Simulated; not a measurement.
# By hand: formation energy of Si_Sn in Sn (grey tin, Fd-3m)

Subject: the formation energy of Si_Sn in Sn (grey tin, Fd-3m). Reaction: Si (diamond) + 63 Sn (grey tin) → cell A.

A: a supercell of 64 sites of Sn (grey tin, Fd-3m) with Si on a Sn site (4 Sn at 2.69 Å); spin state with PBE: run without spin.

The program with PAW potentials; structures come from PBE relaxations, nuclei static, no net charge. The program runs with its default PAW set. Other levels take these structures. The lattices are those relaxed with PBE, so at other levels the solids can be strained, which adds to the spread. Larger cells are relaxed from a start prepared with the learned potential CHGNet, on a coarser mesh till forces fall under 0.03 eV/Å, which some starts already meet. A dispersion term (D3(BJ), or D4 for r2SCAN) was computed beside these levels and is taken off wherever the name lacks it. The runs are scalar-relativistic, without spin-orbit coupling. Mesh and cell size may move defect energies by 0.1 eV or more. Cell A has symmetry P-43m and got no random move, so less symmetric positions, which may lie lower, weren't tried.

Total energies of the cells in eV, at zero smearing width. They compare only within one column; the weights balance every element.

```json
[
 {"cell": "A: Sn:Si_Sn", "atoms": "64", "weight": "+1", "r2SCAN": "-381072.21561", "r2SCAN+D4": "-381078.93654"},
 {"cell": "Si (diamond)", "atoms": "2", "weight": "−1/2", "r2SCAN": "-1278.13039", "r2SCAN+D4": "-1278.36436"},
 {"cell": "Sn (grey tin)", "atoms": "64", "weight": "−63/64", "r2SCAN": "-386472.48619", "r2SCAN+D4": "-386479.24440"}
]
```

r2SCAN: (-381072.21561) − 1/2 × (-1278.13039) − 63/64 × (-386472.48619) = 0.703 eV.

r2SCAN+D4: (-381078.93654) − 1/2 × (-1278.36436) − 63/64 × (-386479.24440) = 0.752 eV.

What follows from the r2SCAN value: With the reservoirs of the reaction as written, and without entropy terms or charged states, the share of sites that hold the defect in equilibrium is exp(−0.70 eV/k_BT) = 3.0×10^-4 at 1000 K. This temperature only illustrates the formula: grey tin turns into white tin near room temperature, and tin melts far below 1000 K.
